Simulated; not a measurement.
## Sn: response to strain

The parent structure is Sn in the diamond structure (space group Fd-3m, No. 227; a = 6.6562 Å; relaxed with 0.1 eV smearing). Axes: x, y, z lie along the cube axes.

Strains are applied to the cell and any free atomic positions relax.

Method: Kohn–Sham DFT with the PBE functional, run with PAW and 420 eV plane waves, no spin-orbit coupling.

Notes on the quantities. energy relative to the base: free energy F.

```csv
uniaxial strain ε_zz (%),energy relative to the base (meV/atom)
0,0.0
0.5,0.2
1,0.6
1.5,?
2,2.5
2.5,3.8
3,5.5
```

### Question
Fit ΔE = Aε² + Bε³ (ε in %) to the rows shown and predict the withheld row.

### Answer
Least squares on the printed values gives A = 0.631 and B = -0.0071 meV/atom (largest residual 0.0 meV/atom); this predicts 1.4 meV/atom, and the run gives 1.4 meV/atom, in agreement.

Whether these cells are dynamically stable was not tested.
